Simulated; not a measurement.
Consider the work of separation: the energy to part the stack into its two relaxed parts, divided by the in-plane area. Reaction: cell C → cell A + cell B.

Cell A: a slab of Ru (hcp, P6₃/mmc) cut along (0001), 60 atoms, rectangular cell of 8.10 × 9.35 Å (75.7 Å²), symmetry P-6m2 within 0.02 Å, 8.4 Å thick under 16 Å of vacuum, in-plane vectors held at the crystal's; planes from bottom to top: Ru12 × 5; all atoms within 0.5 Å of the crystal's sites, so no reconstruction; spin state with PBE: run without spin, k-point mesh 5×4×1.
```xyz
60
Lattice="8.0986 0.0000 0.0000 0.0000 9.3514 0.0000 0.0000 0.0000 24.5745" Properties=species:S:1:pos:R:3 pbc="T T T"
Ru     0.0000    -0.0002     8.0744
Ru     2.6995    -0.0002     8.0744
Ru     5.3991    -0.0002     8.0744
Ru     1.3498     2.3376     8.0744
Ru     4.0493     2.3376     8.0744
Ru     6.7488     2.3376     8.0744
Ru     0.0000     4.6755     8.0744
Ru     2.6995     4.6755     8.0744
Ru     5.3991     4.6755     8.0744
Ru     1.3498     7.0133     8.0744
Ru     4.0493     7.0133     8.0744
Ru     6.7488     7.0133     8.0744
Ru     0.0000     1.5587    10.1407
Ru     2.6995     1.5587    10.1407
Ru     5.3991     1.5587    10.1407
Ru     1.3498     3.8965    10.1407
Ru     4.0493     3.8965    10.1407
Ru     6.7488     3.8965    10.1407
Ru     0.0000     6.2344    10.1407
Ru     2.6995     6.2344    10.1407
Ru     5.3991     6.2344    10.1407
Ru     1.3498     8.5722    10.1407
Ru     4.0493     8.5722    10.1407
Ru     6.7488     8.5722    10.1407
Ru     0.0000     0.0003    12.2872
Ru     2.6995     0.0003    12.2872
Ru     5.3991     0.0003    12.2872
Ru     1.3498     2.3382    12.2872
Ru     4.0493     2.3382    12.2872
Ru     6.7488     2.3382    12.2872
Ru     0.0000     4.6760    12.2872
Ru     2.6995     4.6760    12.2872
Ru     5.3991     4.6760    12.2872
Ru     1.3498     7.0139    12.2872
Ru     4.0493     7.0139    12.2872
Ru     6.7488     7.0139    12.2872
Ru     0.0000     1.5587    14.4338
Ru     2.6995     1.5587    14.4338
Ru     5.3991     1.5587    14.4338
Ru     1.3498     3.8965    14.4338
Ru     4.0493     3.8965    14.4338
Ru     6.7488     3.8965    14.4338
Ru     0.0000     6.2344    14.4338
Ru     2.6995     6.2344    14.4338
Ru     5.3991     6.2344    14.4338
Ru     1.3498     8.5722    14.4338
Ru     4.0493     8.5722    14.4338
Ru     6.7488     8.5722    14.4338
Ru     0.0000    -0.0002    16.5001
Ru     2.6995    -0.0002    16.5001
Ru     5.3991    -0.0002    16.5001
Ru     1.3498     2.3376    16.5001
Ru     4.0493     2.3376    16.5001
Ru     6.7488     2.3376    16.5001
Ru     0.0000     4.6755    16.5001
Ru     2.6995     4.6755    16.5001
Ru     5.3991     4.6755    16.5001
Ru     1.3498     7.0133    16.5001
Ru     4.0493     7.0133    16.5001
Ru     6.7488     7.0133    16.5001
```

Cell B: a stack of composition Si15H8O34 on the in-plane vectors of Ru (hcp, P6₃/mmc) (0001), but not a cut of that crystal, 57 atoms, rectangular cell of 8.10 × 9.35 Å (75.7 Å²), symmetry P1 within 0.02 Å, 10.5 Å thick under 16 Å of vacuum, so it may be strained; planes from bottom to top: Si3H4O8 | Si7O14 | Si5H2O10 | HO × 2, its two faces unlike (dipole correction applied); a model cell; spin state with PBE: run without spin, k-point mesh 5×4×1.
```
CELL_PARAMETERS angstrom
      8.09859     0.00000     0.00000
      0.00000     9.35145     0.00000
      0.00000     0.00000    26.83529
ATOMIC_POSITIONS crystal
  O  0.60728 0.11644 0.61861
  O  0.23014 0.78121 0.42162
  O  0.78611 0.49993 0.50737
  O  0.27516 0.16679 0.62357
  O  0.73651 0.72569 0.39532
  O  0.94850 0.10664 0.61963
  O  0.78350 0.04475 0.53822
  O  0.52142 0.66211 0.57327
  O  0.58773 0.32013 0.46601
  O  0.12423 0.04388 0.44556
  O  0.25886 0.29461 0.46378
  O  0.54483 0.87676 0.50843
  O  0.38890 0.55402 0.45924
  O  0.92524 0.26249 0.46938
  O  0.99309 0.54008 0.66983
  O  0.38080 0.91505 0.59465
  O  0.26449 0.75871 0.52090
  O  0.40384 0.40460 0.54394
  O  0.80451 0.45015 0.40768
  O  0.85611 0.78359 0.50637
  O  0.97960 0.90603 0.37262
  O  0.04867 0.35765 0.59215
  O  0.28300 0.99566 0.35794
  O  0.98212 0.62582 0.57557
  O  0.27161 0.54709 0.62016
  O  0.75109 0.97603 0.44154
  O  0.66284 0.97413 0.34898
  O  0.58227 0.43527 0.62776
  O  0.06898 0.58680 0.47720
  O  0.12804 0.13783 0.53594
  Si 0.41198 0.39252 0.48319
  Si 0.42266 0.04837 0.63157
  Si 0.78603 0.89361 0.38904
  Si 0.73536 0.91980 0.49851
  Si 0.24253 0.67217 0.46840
  Si 0.92286 0.62404 0.51729
  Si 0.07456 0.51693 0.61498
  Si 0.77855 0.38032 0.46252
  Si 0.15816 0.93338 0.39995
  Si 0.10270 0.19110 0.59288
  Si 0.77785 0.03451 0.59936
  Si 0.44536 0.50901 0.59146
  Si 0.10602 0.18839 0.47825
  Si 0.75406 0.57165 0.36696
  Si 0.43051 0.80390 0.55101
  H  0.87392 0.52907 0.67146
  H  0.40208 0.98388 0.36153
  H  0.67901 0.95038 0.31419
  H  0.59261 0.33132 0.62584
  O  0.43316 0.00147 0.68986
  H  0.33327 0.96785 0.70578
  O  0.75894 0.87060 0.61915
  H  0.84098 0.79933 0.60974
  O  0.89420 0.57719 0.32289
  H  0.00795 0.58859 0.33323
  O  0.57513 0.54072 0.34092
  H  0.56020 0.44768 0.32584
```

Cell C: a stack of composition Ru60Si15H8O34 built on Ru (hcp, P6₃/mmc) (0001), with 60 atoms on that crystal's sites, 117 atoms, rectangular cell of 8.10 × 9.35 Å (75.7 Å²), symmetry P1 within 0.02 Å, 20.2 Å thick under 17 Å of vacuum, in-plane vectors held at the crystal's, which may strain the added film; planes from bottom to top: Ru12 × 5 | H3O2 | SiHO3 | Si2O3 | Si6O11 | SiO4 | Si5H3O10 | HO, its two faces unlike (dipole correction applied); spin state with PBE: run without spin, k-point mesh 5×4×1.
```xyz
117
Lattice="8.0986 0.0000 0.0000 0.0000 9.3514 0.0000 0.0000 0.0000 37.6135" Properties=species:S:1:pos:R:3 pbc="T T T"
Ru    -0.1818     0.4235     8.4921
Ru     2.5161     0.4232     8.4905
Ru     5.2157     0.4229     8.4929
Ru     1.1677     2.7624     8.4941
Ru     3.8655     2.7627     8.4943
Ru     6.5661     2.7618     8.4945
Ru    -0.1837     5.0992     8.4934
Ru     2.5169     5.0971     8.4943
Ru     5.2169     5.0990     8.4929
Ru     1.1666     7.4383     8.4944
Ru     3.8669     7.4378     8.4945
Ru     6.5658     7.4389     8.4936
Ru    -0.1836     1.9814    10.5619
Ru     2.5166     1.9817    10.5603
Ru     5.2170     1.9815    10.5617
Ru     1.1671     4.3211    10.5599
Ru     3.8663     4.3218    10.5598
Ru     6.5661     4.3213    10.5597
Ru    -0.1828     6.6576    10.5594
Ru     2.5166     6.6580    10.5597
Ru     5.2164     6.6583    10.5601
Ru     1.1672     8.9966    10.5577
Ru     3.8666     8.9962    10.5591
Ru     6.5655     8.9954    10.5596
Ru    -0.1799     0.4219    12.7057
Ru     2.5154     0.4219    12.7076
Ru     5.2144     0.4216    12.7061
Ru     1.1673     2.7644    12.7065
Ru     3.8646     2.7651    12.7050
Ru     6.5676     2.7689    12.7053
Ru    -0.1854     5.0979    12.7132
Ru     2.5166     5.0961    12.7087
Ru     5.2189     5.0977    12.7143
Ru     1.1655     7.4389    12.7043
Ru     3.8681     7.4366    12.7059
Ru     6.5657     7.4353    12.7087
Ru    -0.1852     1.9822    14.8459
Ru     2.5169     1.9800    14.8537
Ru     5.2181     1.9890    14.8334
Ru     1.1697     4.3210    14.8672
Ru     3.8629     4.3208    14.8657
Ru     6.5667     4.3198    14.8700
Ru    -0.1785     6.6594    14.8540
Ru     2.5141     6.6597    14.8447
Ru     5.2149     6.6591    14.8602
Ru     1.1676     8.9903    14.8598
Ru     3.8637     8.9905    14.8597
Ru     6.5667     8.9927    14.8562
Ru    -0.1866     0.4268    16.9256
Ru     2.5179     0.4234    16.9351
Ru     5.2161     0.4347    16.9126
Ru     1.1792     2.7420    16.9111
Ru     3.8536     2.7403    16.9092
Ru     6.5669     2.7218    16.9029
Ru    -0.1724     5.1074    16.9461
Ru     2.5166     5.0930    16.9163
Ru     5.2068     5.1038    16.9462
Ru     1.1713     7.4437    16.9205
Ru     3.8636     7.4458    16.9202
Ru     6.5620     7.4683    16.9063
O      4.9886     0.5260    27.1077
O      2.1898     7.0017    21.5013
O      6.5231     4.2350    23.7137
O      2.2978     0.9496    27.1838
O      6.5508     6.4040    20.9261
O      7.7672     0.3705    27.1093
O      6.3599    -0.2825    25.0090
O      4.2997     5.8318    25.8157
O      4.8582     2.5038    22.7212
O      1.2695    -0.0846    22.6206
O      2.1646     2.3465    22.8175
O      4.7076     7.4229    23.7495
O      3.2865     4.6875    22.3915
O      7.5882     1.9472    22.8028
O      8.3040     5.3955    27.9326
O      3.2451     8.2923    25.8045
O      2.3235     6.5120    24.1186
O      3.4797     3.4700    24.7932
O      6.5723     3.6740    21.1018
O      7.2547     6.7495    24.2328
O      8.2624     8.3818    20.3868
O      0.4204     2.8180    27.0788
O      2.6283    -0.0268    20.2522
O      0.4541     4.7487    25.3325
O      2.4797     4.4242    27.0511
O      6.5691     8.5908    22.3988
O      5.5563     8.7523    20.0199
O      5.0648     3.6260    26.9718
O      0.6656     5.1516    22.7118
O      0.9405     1.2503    24.9140
Si     3.4637     3.2447    23.1830
Si     3.4792    -0.1634    27.1423
Si     6.7427     8.0361    20.8781
Si     6.2404     7.9478    23.8367
Si     2.1464     5.8457    22.6334
Si     7.7719     5.2360    24.0185
Si     0.8600     4.3738    26.8572
Si     6.4036     3.0457    22.5986
Si     1.5908     8.5059    21.1913
Si     0.8423     1.3553    26.5334
Si     6.3647    -0.2907    26.6422
Si     3.8352     4.2998    26.1558
Si     0.9492     1.3667    23.2895
Si     6.5706     4.9865    20.1626
Si     3.6462     7.0088    24.9006
H      7.6025     6.0108    27.6412
H      3.5843    -0.2417    20.2733
H      5.5777     8.6102    19.0287
H      5.0496     2.6637    27.1187
O      3.5348     8.2219    28.4683
H      2.7735     7.6478    28.6459
O      6.3272     7.5485    27.2924
H      5.5148     7.3123    27.7769
O      7.9605     4.9290    19.2521
H      8.4220     4.0626    19.2417
O      5.1873     4.9236    19.2393
H      4.6890     4.0808    19.2751
```

Plane-wave PAW calculations with the program, its default PAW set, cutoff 420 eV, 500 eV for r2SCAN. The structures are at rest with PBE+D3(BJ), within the held lattices; other levels are single points on them. Neutral cells; Fermi-Dirac smearing of at most 0.10 eV in the solids, energies taken to zero width. The lattices are those relaxed with PBE+D3(BJ) or held as stated, so at other levels the solids can be strained, which adds to the spread. Larger cells are relaxed from a start prepared with the learned potential CHGNet, on a coarser mesh till forces fall under 0.03 eV/Å, which some starts already meet. A dispersion term (D3(BJ), or D4 for r2SCAN) was computed beside these levels and is taken off wherever the name lacks it. The PAW files were made for PBE and serve at the other functionals too. Space groups of crystals are read within 0.01 Å. No zero-point or thermal terms. No structure search was made; lower ones may exist. No Hubbard U is applied. No correction for cell size.

Levels: PBE, PBE+D3(BJ), r2SCAN, r2SCAN+D4.

At which levels does the right-hand side lie lower?

too close to call: PBE (0.05); uphill: PBE+D3(BJ) (0.40), r2SCAN (0.17), r2SCAN+D4 (0.34) (values in J/m²; within 0.05 J/m² of zero counts as too close to call). The levels shown span 0.35 J/m², from PBE (0.05) to PBE+D3(BJ) (0.40).
